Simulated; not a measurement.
Consider a periodic stack without vacuum, hcp Zr (0 0 1) on wurtzite ZnO (0 0 1) (film strained to the substrate, started from cuts of the bulks and a machine-learned relaxation; slabs Zn6O6 and Zr4, which can lie off the formulas): substrate slab Zn6O6, film Zr4, surface cells [[-1, -1], [0, -1]] and [[0, 1], [-1, 0]], film strained by +1.5 and +1.5 %, outermost planes O/Zn and Zr/Zr as cut, which need not be the usual terminations and can put a slab off its formula. Its start:

```xyz
16
Lattice="3.2795 0.0000 -0.0730 1.6397 2.8401 -0.0982 0.2132 0.3432 27.4658" Properties=species:S:1:pos:R:3 pbc="T T T"
Zn     1.3595     0.5204     2.3915
Zn     3.0552     1.4928     4.9425
O      1.4029     0.5339     4.3885
O      3.4403     2.0072    -0.9576
Zn     1.4698     0.5898     7.6642
Zn     3.1483     1.6054    10.2706
O      1.4950     0.6441     9.6728
O      3.0948     1.5231     6.9658
Zn     1.5544     0.7225    12.9809
Zn     3.2592     1.7031    15.6822
O      1.5993     0.7439    14.9892
O      3.1793     1.6545    12.2797
Zr     1.7193     0.7662    17.9177
Zr     1.8498     2.6884    20.3769
Zr     1.9883     0.8774    22.9620
Zr     2.1050     3.3302    25.5464
```

The start was prepared with a machine-learned potential, and the result is one local minimum, with the in-plane cell held and forces under 0.04 eV/Å; the film can end far from its bulk form. Here the outermost O plane of the ZnO has already left it in the start and sits on the Zr film, with a wide gap to the next Zn plane; it is still counted as part of the ZnO slab, so the heights and contacts at that interface are those of oxygen bound to the Zr surface, not of an intact ZnO face.

These are PBE (plane waves to 420 eV, PAW) values and carry that method's errors. No spin–orbit coupling; the runs are not spin-polarised; PBE gaps are too small against experiment. Its k-point mesh 11×11×1, Fermi–Dirac width 0.05 eV.

### Question
Predict the relaxed interface.

### Answer
- interface area = 9.3 Å²
- period = 27.93 Å
- heights between the nearest atoms of the two slabs at the two interfaces = 2.30 and 0.86 Å
- O–Zr contacts across the interfaces within 1.22 times the sum of covalent radii = 3, mean 2.08 Å
- Zn–Zr contacts across the interfaces within 1.22 times the sum of covalent radii = 3, mean 2.98 Å
